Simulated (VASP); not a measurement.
**LiCl: transverse stress against strain**

LiCl (rock salt, Fm-3m, 16.975 Å³/atom and stress up to 0.09 GPa in the relaxed cell, cube axes along x, y and z) under a strain ε along a cube axis (axis z), the other axes held. PBE in VASP (plane waves, PAW), 600 eV, 10×10×10 Γ-centred mesh, Gaussian smearing 0.05 eV; ions are relaxed, or left where forces stay under 0.02 eV/Å, within the symmetry of each cell. Stress is positive for a compressed cell.

Here s stands for strain and y for stress xx.

| strain (%) | stress xx (GPa) |
|---|---|
| -1.50 | 0.43 |
| -1.00 | 0.32 |
| -0.50 | 0.20 |
| 0.00 | 0.09 |
| 0.50 | -0.02 |
| 1.00 | -0.12 |
| 1.50 | -0.23 |
| 3.00 | ? |

Fit y of the 7 rows that show it with a straight line. Means: s 0, y 0.096. About the means, the sum of products is -1.5400 and the sum of squares of s is 7.0000; the slope is their ratio. Least squares gives y = 0.096 - 0.2200·s. Residuals (row less fit): 0.004, 0.004, -0.006, -0.006, -0.006, 0.004, 0.004; standard error 0.006 (degrees of freedom: 5). The slope gives the elastic constant C12 = 22.0 ± 0.2 GPa (± standard error of the fit, which holds the terms cut off).

**Question.** What does the fit predict for y at s = 3.00, and how far is the calculated value from it?

**Answer.** y = 0.096 - 0.2200 × 3.0 = -0.564 GPa. The calculation gives -0.52 GPa, 0.044 GPa above the prediction (4.6 % of the range of y in the table). The row lies outside the fitted rows, so this is an extrapolation. The scatter of the fitted rows lies at the last printed digit.

A polynomial of degree 2 through the 12 other runs of the series gives -0.52 there, so most of the miss is curvature that the fit leaves out. Rows are the converged runs of the series near zero and its far end, less any whose ions stayed unrelaxed beside relaxed ones; series whose fitted rows scatter by over a few per cent of the range, as at a crossing or softening among them, aren't shown in this form. Most that stay on the fit to the last digits aren't either.
